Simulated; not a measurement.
PbS (Cmcm, No. 63, 4 atoms in the cell; start mp-1018115; high-pressure phase), treated with PBEsol (plane waves, PAW).

Numerical settings: plane-wave cutoff 520 eV, 8×8×8 k mesh, Fermi–Dirac smearing 0.01 eV, scalar-relativistic PAW data made under PBE.

Cell (relaxed at this level):

Space group Cmcm (No. 63); a = 4.0977 Å, b = 11.5887 Å, c = 4.2362 Å, α = 90.00°, β = 90.00°, γ = 90.00°

```csv
atom,site,symmetry,x,y,z
Pb,4c,m2m,0.0000,0.1270,0.7500
S,4c,m2m,0.0000,0.6410,0.2500
```
(The calculation used a cell of 4 atoms; values per cell refer to that cell.)

Task: Give the computed band gap and Γ–Γ gap.

Result: 
- band gap: 0.97 eV
- Γ–Γ gap: 5.14 eV

Spin–orbit coupling is not included; with these elements it can move the gap by several tenths of an eV or more.

Computed values are for the static lattice.

A start named mp-… is a Materials Project structure, which need not be a measured phase.

The program is a code for electronic structure.
